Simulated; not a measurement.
Start of a relaxation of ZnO-ML on ZnO-ML (facing O atop O, which symmetry holds and which is mostly a maximum against sliding; ZnO-ML a predicted or substrate-bound sheet, here free):

```yaml
crystal:
  lattice:
    - [3.27111, 0.00000, 0.00000]
    - [-1.63556, 2.83287, 0.00000]
    - [0.00000, 0.00000, 21.35000]
  atoms:
    - { symbol: Zn, position: [0.33333, 0.66667, 0.42155] }
    - { symbol: O, position: [0.66667, 0.33333, 0.42155] }
    - { symbol: Zn, position: [0.00000, 0.00000, 0.57845] }
    - { symbol: O, position: [0.66667, 0.33333, 0.57845] }
```

The numbers are results of PBE (plane waves to 420 eV, PAW), not measurements. No spin–orbit coupling. Its k-point mesh 12×12×1, Fermi–Dirac width 0.01 eV. A dipole correction is on.

Without a dispersion term the force test is met over a range of spacings. Held fixed: the whole cell; free forces relaxed under 0.012 eV/Å.

Q: What does it relax into, and how much energy is released?

A: The energy falls by 0.035 eV, and the end has space group P-3m1, which the start had and the run cannot lower; the largest move of an atom within the cell is 0.545 Å (O4).

```yaml
crystal:
  lattice:
    - [3.27111, 0.00000, 0.00000]
    - [-1.63556, 2.83287, 0.00000]
    - [0.00000, 0.00000, 21.35000]
  atoms:
    - { symbol: Zn, position: [0.33333, 0.66667, 0.39616] }
    - { symbol: O, position: [0.66667, 0.33333, 0.39604] }
    - { symbol: Zn, position: [0.00000, 0.00000, 0.60384] }
    - { symbol: O, position: [0.66667, 0.33333, 0.60396] }
```
